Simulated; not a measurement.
A thermal frame of WSi2 (C11b type), cell Si36W18, begun in the crystal structure, held near 4 GPa [in the run: it stayed crystalline; under uneven stress (diagonal components 0.7 GPa apart)]. These are PBE (plane waves, PAW) values and carry that method's errors.

| Item | Value |
|---|---|
| plane-wave cutoff | 420 eV |
| k-points | 2x2x2 mesh shifted by half a step |
| spin | not polarised; no spin-orbit coupling |

A check of the k-sampling: on the last frame of the same run a denser mesh moved the PBE forces by 0.053 eV/Å rms, the static pressure by 0.09 GPa and the free energy by 2 meV/atom.

```xyz
54
Lattice="9.6661 0.0000 0.0000 0.0000 9.6421 0.0000 0.0000 0.0000 7.8337" Properties=species:S:1:pos:R:3:forces:R:3 pbc="T T T"
Si    1.5748    1.7538    1.2815   0.765  -0.435  -0.358
Si    0.0368    0.1581    2.4880  -0.039  -0.789   1.001
Si    0.0720    0.0148    5.1427  -0.255   0.574  -0.261
Si    1.4613    1.7360    6.5427   1.362  -0.115  -0.743
W     0.0479    0.1092   -0.0810  -0.827  -1.002   0.519
W     1.6103    1.7209    3.8964  -0.160  -0.386  -0.397
Si    1.5562    4.9028    1.2173   0.429   0.273   0.301
Si    0.0955    3.3249    2.5933  -0.954  -0.023  -0.006
Si   -0.0522    3.3127    5.1008   0.148  -0.235   0.943
Si    1.5723    4.8174    6.5433   0.235   0.680  -0.497
W    -0.0552    3.3062   -0.0191   0.468  -0.044  -0.268
W     1.6076    4.9335    3.9093   0.032  -0.316  -0.570
Si    1.7051    8.1178    1.2286  -0.895  -0.159   0.214
Si   -0.0828    6.5464    2.5695   1.083  -0.059   0.195
Si    0.0568    6.5384    5.2171  -0.389  -0.204  -0.525
Si    1.6805    8.0440    6.5250  -0.343   0.482  -0.250
W    -0.0386    6.4824   -0.0694   0.720   0.925   0.535
W     1.6233    8.1136    3.8582   0.150  -0.142  -0.211
Si    4.9165    1.6255    1.2394  -0.949   1.215   0.561
Si    3.2970    0.0519    2.5633  -0.886   0.807   0.277
Si    3.1682    0.1105    5.1504   0.346   0.031   0.148
Si    4.8693    1.6331    6.5427  -0.581   1.032  -0.663
W     3.2198    0.1159   -0.0422  -0.006  -0.369  -0.082
W     4.8126    1.7804    3.8891   0.178  -2.099  -0.222
Si    4.9044    4.8212    1.1672  -0.171   0.780   0.753
Si    3.2040    3.3352    2.5728   0.265  -0.314  -0.004
Si    3.1664    3.2839    5.2169   0.521   0.001  -0.253
Si    4.8411    4.9154    6.4368   0.122  -0.261   0.486
W     3.2100    3.2871   -0.0131  -0.126   0.086  -0.561
W     4.8472    4.8658    3.8038  -0.061   1.178   1.056
Si    4.7810    8.1856    1.2174   0.503  -0.884   0.409
Si    3.2259    6.3915    2.5182   0.177   0.726   0.383
Si    3.2579    6.4751    5.1262  -0.197   0.300   0.145
Si    4.7785    8.1093    6.5374   0.537   0.225  -0.779
W     3.2993    6.4791   -0.0420  -1.238   0.068  -0.403
W     4.8036    8.1219    3.8228   0.533   0.370   0.996
Si    8.0817    1.6962    1.2717  -0.282   0.333  -0.343
Si    6.4635    0.0558    2.5314  -0.004   0.390   1.108
Si    6.4115    0.1136    5.1866  -0.091  -0.019  -1.018
Si    8.0612    1.6091    6.5116   0.098   1.056  -0.614
W     6.4620    0.1414   -0.0122   0.158  -1.113  -0.875
W     8.0661    1.7074    3.7891  -0.093  -0.741   1.533
Si    8.1581    4.9179    1.2965  -1.331  -0.196  -0.359
Si    6.4481    3.2899    2.6036   0.301   0.216  -0.637
Si    6.3855    3.2975    5.1366   0.610  -0.070   0.583
Si    7.9802    4.9405    6.4205   0.337  -0.083   1.466
W     6.4603    3.3046   -0.0520   0.191   0.139  -0.267
W     8.0695    4.9237    3.9680  -0.400   0.148  -2.186
Si    8.0056    8.1086    1.2773   0.898   0.291  -0.670
Si    6.4492    6.5713    2.6036  -0.445  -0.746  -0.511
Si    6.4513    6.5567    5.1377  -0.098  -0.052   0.281
Si    8.0309    8.2234    6.4258   0.304  -0.868   0.813
W     6.4680    6.6342   -0.0083  -0.314  -1.627  -1.028
W     8.0817    8.1130    3.8261  -0.336   1.021   0.854
```

### Question
At which temperature was this frame sampled?
A) 480 K
B) 280 K
C) 100 K
D) 160 K

### Answer
B, 280 K. The rms force component is 0.64 eV/Å.
